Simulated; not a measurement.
**(B,Al)N: Al3B5N8**

A 16-atom cell of (B,Al)N started in the wurtzite structure, site fractions B 0.625, Al 0.375, short-range order -0.24 in the first shell of the mixed sites (0 is random, a negative value favours unlike neighbours), space group Pm at the end.

The mixing enthalpy is taken against the end members in the wurtzite type (which need not be the stable form of BN), relaxed in the same cell and mesh.

The numbers are results of PBE (plane waves to 420 eV, PAW), not measurements. Spin–orbit coupling is left out; PBE gaps are too small against experiment. Its k-point mesh 3×4×4, Fermi–Dirac width 0.01 eV.

```
Quantity                                                                                          Result
----------------------------------------------------------  --------------------------------------------
volume per atom                                                                                  7.61 Å³
B–N bonds                                                   1.625 Å on average, from 1.529 to 1.715 (20)
Al–N bonds                                                  1.852 Å on average, from 1.808 to 1.895 (12)
mixing enthalpy per site of the mixed sublattice                                                 497 meV
departure of the mean lattice parameter from Vegard's line                                        +0.4 %
PBE gap over the mesh and listed points off it                                                   4.70 eV
```

```xyz
16
Lattice="5.5681 0.0000 0.0000 0.0000 4.8733 0.0109 0.0000 0.0102 4.4858" Properties=species:S:1:pos:R:3 pbc="T T T"
B     -0.0584     1.6772    -0.0027
B      2.8425     1.6772    -0.0027
Al     1.3920     3.9867    -0.0118
Al     4.1761     4.0757    -0.0243
Al     1.3920     0.8498     2.2049
B      4.1761     0.9279     2.2400
B      2.8190     3.1826     2.2862
B     -0.0350     3.1826     2.2862
N     -0.1578     1.7227     1.6186
N      2.9418     1.7227     1.6186
N      1.3920     3.8659     1.8415
N      4.1761     4.1356     1.8503
N      1.3920     0.9415     4.0964
N      4.1761     0.9697     3.8594
N      2.8046     3.0702     3.8314
N     -0.0205     3.0702     3.8314
```
